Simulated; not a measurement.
Band structure of the (100) slab of Au (cut from a parent of space group no. 225; 4 atoms in the cell).

```
Au
1.0
    2.96901     0.00000     0.00000
   -2.96901     2.96901     0.00000
    0.00000     0.00000    22.25690
Au
4
Direct
  0.00000   0.00000   0.45315
  0.00000   0.50000   0.35944
  0.00000   0.00000   0.64056
  0.00000   0.50000   0.54685
```

Level of theory: PBE (plane waves, PAW).

Settings: basis.ecutwfc = 420 eV; kpoints.mp_grid.grid = 10 10 1; hamiltonian.xc = pbe; hamiltonian.pseudopotentials = {kind: paw} (the program's default PAW files); scf.occupations.method = gaussian; scf.occupations.width = 0.136 eV; kpoints.band_path.path = [[0.5, 0.0, 0.0], [0.0, 0.0, 0.0], [0.0, 0.5, 0.0], [0.5, 0.0, 0.0]]; kpoints.band_path.npoints = 8.

The starting cell comes from a database of computed structures (which also holds hypothetical and non-ambient phases and stackings), without a prior relaxation at this level. The slab is cut from that crystal, and its faces are unrelaxed. Its lattice was rescaled in the plane by a random factor within 2.5 % of one. Spin-orbit coupling is off.

Levels in eV from the Fermi level, bands 35 to 42:
| point | 35 | 36 | 37 | 38 | 39 | 40 | 41 | 42 |
|---|---|---|---|---|---|---|---|---|
| M | -1.27 | -1.27 | 2.23 | 2.23 | 4.44 | 4.44 | 4.62 | 4.62 |
| Γ | -2.34 | -1.98 | -1.87 | -1.76 | -1.76 | -0.33 | 1.53 | 4.84 |
| X | -1.97 | -1.97 | -0.25 | -0.25 | 0.18 | 0.18 | 2.23 | 2.23 |

Bands cross the Fermi level along this path, so the cell is metallic at this level.

Keys are those of the program.
